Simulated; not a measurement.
Start of a relaxation of (Mg,Zn,Cd)O alloy cell Cd6Mg3Zn7O16 (rock salt start), prepared with a machine-learned potential:

```yaml
crystal:
  lattice:
    - [-4.52660, 4.55010, 4.45596]
    - [4.52523, -4.58439, 4.48912]
    - [4.54208, 4.59982, -4.49056]
  atoms:
    - { symbol: Zn, position: [0.98305, 0.23635, 0.72708] }
    - { symbol: Zn, position: [0.97507, 0.50153, 0.46998] }
    - { symbol: Zn, position: [0.00827, 0.77777, 0.27894] }
    - { symbol: Zn, position: [0.24914, 0.00717, 0.74812] }
    - { symbol: Cd, position: [0.99723, 0.00808, 0.99700] }
    - { symbol: Mg, position: [0.25458, 0.25242, 0.52224] }
    - { symbol: Cd, position: [0.24200, 0.49544, 0.24494] }
    - { symbol: Cd, position: [0.48308, 0.74291, 0.73335] }
    - { symbol: Cd, position: [0.24624, 0.74748, 0.99833] }
    - { symbol: Mg, position: [0.49405, 0.00065, 0.49600] }
    - { symbol: Zn, position: [0.49615, 0.25237, 0.26331] }
    - { symbol: Cd, position: [0.75025, 0.50158, 0.75031] }
    - { symbol: Zn, position: [0.50000, 0.49865, 0.01813] }
    - { symbol: Mg, position: [0.74801, 0.75211, 0.49476] }
    - { symbol: Cd, position: [0.74977, 0.00469, 0.24599] }
    - { symbol: Zn, position: [0.71851, 0.26032, 0.97815] }
    - { symbol: O, position: [0.51168, 0.75229, 0.26421] }
    - { symbol: O, position: [0.51698, 0.02155, 0.98932] }
    - { symbol: O, position: [0.48180, 0.22612, 0.72945] }
    - { symbol: O, position: [0.75032, 0.51219, 0.24545] }
    - { symbol: O, position: [0.50908, 0.49993, 0.49570] }
    - { symbol: O, position: [0.78083, 0.75045, 0.02925] }
    - { symbol: O, position: [0.74426, 0.98478, 0.71755] }
    - { symbol: O, position: [0.03906, 0.28530, 0.32192] }
    - { symbol: O, position: [0.72639, 0.24094, 0.48373] }
    - { symbol: O, position: [0.97223, 0.44064, 0.96711] }
    - { symbol: O, position: [0.00630, 0.73901, 0.71587] }
    - { symbol: O, position: [0.25945, 0.00698, 0.26985] }
    - { symbol: O, position: [0.01026, 0.01093, 0.52400] }
    - { symbol: O, position: [0.28166, 0.23950, 0.01473] }
    - { symbol: O, position: [0.27598, 0.48342, 0.78045] }
    - { symbol: O, position: [0.23833, 0.76644, 0.48475] }
```

The numbers are results of PBE (plane waves to 420 eV, PAW), not measurements. Scalar-relativistic, without spin–orbit coupling. Its k-point mesh 3×3×3, Fermi–Dirac width 0.01 eV.

Held fixed: nothing of the cell; free forces relaxed under 0.03 eV/Å.

### Question
What does it relax into, and how much energy is released?

### Answer
The energy falls by 0.061 eV, and the end has space group P1.

```yaml
crystal:
  lattice:
    - [-4.49480, 4.54845, 4.44251]
    - [4.50516, -4.58173, 4.48645]
    - [4.50903, 4.59605, -4.47601]
  atoms:
    - { symbol: Zn, position: [0.98695, 0.24096, 0.73119] }
    - { symbol: Zn, position: [0.98042, 0.50132, 0.47478] }
    - { symbol: Zn, position: [0.00392, 0.77044, 0.27291] }
    - { symbol: Zn, position: [0.24807, 0.00504, 0.74777] }
    - { symbol: Cd, position: [0.99950, 0.00960, 0.00109] }
    - { symbol: Mg, position: [0.25444, 0.25037, 0.51553] }
    - { symbol: Cd, position: [0.24438, 0.49543, 0.24501] }
    - { symbol: Cd, position: [0.48651, 0.74485, 0.74006] }
    - { symbol: Cd, position: [0.24523, 0.74698, 0.99832] }
    - { symbol: Mg, position: [0.49555, 0.00006, 0.49773] }
    - { symbol: Zn, position: [0.50156, 0.25313, 0.25320] }
    - { symbol: Cd, position: [0.75196, 0.50184, 0.75030] }
    - { symbol: Zn, position: [0.49948, 0.49620, 0.00799] }
    - { symbol: Mg, position: [0.75091, 0.75209, 0.49614] }
    - { symbol: Cd, position: [0.74987, 0.00421, 0.24784] }
    - { symbol: Zn, position: [0.72401, 0.25883, 0.98041] }
    - { symbol: O, position: [0.51140, 0.75554, 0.26793] }
    - { symbol: O, position: [0.51393, 0.02771, 0.99699] }
    - { symbol: O, position: [0.48443, 0.22989, 0.73443] }
    - { symbol: O, position: [0.75328, 0.51114, 0.24797] }
    - { symbol: O, position: [0.50634, 0.49432, 0.49285] }
    - { symbol: O, position: [0.76751, 0.74255, 0.02426] }
    - { symbol: O, position: [0.74429, 0.99084, 0.72459] }
    - { symbol: O, position: [0.03158, 0.27814, 0.30786] }
    - { symbol: O, position: [0.73396, 0.24535, 0.48861] }
    - { symbol: O, position: [0.97653, 0.44752, 0.97215] }
    - { symbol: O, position: [0.00476, 0.74306, 0.71933] }
    - { symbol: O, position: [0.25432, 0.00361, 0.26910] }
    - { symbol: O, position: [0.00962, 0.00889, 0.52115] }
    - { symbol: O, position: [0.28024, 0.24298, 0.00885] }
    - { symbol: O, position: [0.26790, 0.48224, 0.77253] }
    - { symbol: O, position: [0.23719, 0.76489, 0.49111] }
```
